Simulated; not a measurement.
Start from Bi$_{2}$Te$_{3}$ in the Bi2Te3 type structure (space group R-3m, No. 166; a = 4.387 Å, c = 30.286 Å (hexagonal axes)).

The other end (x = 1) is Sb₂Te₃ (space group R-3m, No. 166): 31.49 Å³/atom, gap 0.09 eV.

Computed with PBE-D3(BJ), scalar-relativistic without spin-orbit coupling.

Sb replaces a fraction x of Bi; each row is one arrangement (x, atoms in the cell, starting space group or random), fully relaxed.

One change was made to it. Results:

```json
[
 {"quantity": "shortest interatomic distance", "base": "3.068 Å", "after": "2.975 Å"},
 {"quantity": "valence-band top at Γ (three highest levels, from the VBM)", "base": "0.00, -0.90, -0.90 eV", "after": "0.00, -0.58, -1.11 eV"},
 {"quantity": "gap character (in this cell's own zone, which can be folded)", "base": "direct at Γ", "after": "direct at Γ"}
]
```

Q: Which change produced these results?
A. x(Sb) = 0.5, 10 atoms, C2/m
B. x(Sb) = 0.5, 10 atoms, R-3m
C. x(Sb) = 0.25, 10 atoms, R3m

A: A, x(Sb) = 0.5, 10 atoms, C2/m. For comparison, the valence-band top at Γ in the other runs: x(Sb) = 0.25, 10 atoms, R3m gives 0.00, -0.51, -0.99 eV; x(Sb) = 0.5, 10 atoms, R-3m gives 0.00, -0.61, -1.08 eV.

Each cell is one ordered arrangement of few atoms, which overstates ordering effects compared with a random alloy. Spin-orbit coupling, missing from the scalar runs, can matter with Bi, Sb and Te. No phonon test of stability was made. A zero or small gap of BiSbTe3, Bi2Te3, Sb2Te3 and Bi3SbTe6 can be the functional's error rather than a property of the material. Labels are those of the standard path for the cell's own space group.
